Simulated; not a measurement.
Start of a relaxation of In(As,Sb) alloy cell In4AsSb3 (zinc blende start), prepared with a machine-learned potential:

```xyz
16
Lattice="-0.0002 6.5234 6.5234 6.5234 -0.0002 6.5234 6.5231 6.5231 0.0000" Properties=species:S:1:pos:R:3 pbc="T T T"
In     0.0000     0.0000    -0.1775
In     3.2616     3.2616     0.0134
In     3.3617     0.0999     3.3449
In     6.4233     3.1615     3.3449
In     0.0999     3.3617     3.3449
In     3.1615     6.4233     3.3449
In     3.2616     3.2616     6.3459
In     6.5231     6.5231     6.5368
Sb     1.5928     1.5928     1.6287
Sb     4.9303     4.9303     1.6287
As     4.8925     1.6307     4.9310
Sb     8.1540     4.8923     4.8561
As     1.6307     4.8925     4.9310
Sb     4.8922     8.1540     4.8561
Sb     4.8544     4.8544     8.1521
Sb     8.1919     8.1919     8.1521
```

Calculation: PBE (plane waves to 420 eV, PAW). Spin–orbit coupling is left out. Its k-point mesh 4×4×4, Fermi–Dirac width 0.01 eV.

Held fixed: nothing of the cell; free forces relaxed under 0.03 eV/Å.

What does it relax into, and how much energy is released?

The energy falls by 0.124 eV, and the end has space group Amm2, which the start had and the run cannot lower.

```xyz
16
Lattice="-0.0067 6.5267 6.5263 6.5267 -0.0067 6.5263 6.5200 6.5200 0.0000" Properties=species:S:1:pos:R:3 pbc="T T T"
In     0.0000     0.0000    -0.1074
In     3.2600     3.2600    -0.0007
In     3.3284     0.0617     3.3159
In     6.4583     3.1916     3.3159
In     0.0617     3.3284     3.3159
In     3.1916     6.4583     3.3159
In     3.2600     3.2600     6.4189
In     6.5200     6.5200     6.5257
Sb     1.6273     1.6273     1.6371
Sb     4.8927     4.8927     1.6371
As     4.8934     1.6266     4.8994
Sb     8.1534     4.8866     4.8817
As     1.6266     4.8934     4.8994
Sb     4.8866     8.1534     4.8817
Sb     4.8873     4.8873     8.1634
Sb     8.1527     8.1527     8.1634
```
